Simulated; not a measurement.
Start of a relaxation of zinc blende CuI, (110) cell, strained to InP (held in plane at the lattice of InP):

```
CELL_PARAMETERS angstrom
      4.21475     0.00000     0.00000
      0.00000     5.95575     0.00000
      0.00000     0.00000     4.35901
ATOMIC_POSITIONS crystal
  Cu 0.00000 0.00000 0.00000
  I  0.50000 0.25000 0.00000
  Cu 0.50000 0.50000 0.50000
  I  0.00000 0.75000 0.50000
```

Computed with PBE (plane waves to 420 eV, PAW). Spin–orbit coupling is left out. Its k-point mesh 7×5×7, Fermi–Dirac width 0.01 eV.

Held fixed: cell quantities a, b, angles; free forces relaxed under 0.01 eV/Å.

What does it relax into, and how much energy is released?

The energy falls by 0.006 eV, and the end has space group Imm2, which the start had and the run cannot lower.

```
CELL_PARAMETERS angstrom
      4.21475     0.00000     0.00000
      0.00000     5.95575     0.00000
      0.00000     0.00000     4.37378
ATOMIC_POSITIONS crystal
  Cu 0.00000 0.99578 0.00000
  I  0.50000 0.25422 0.00000
  Cu 0.50000 0.49578 0.50000
  I  0.00000 0.75422 0.50000
```
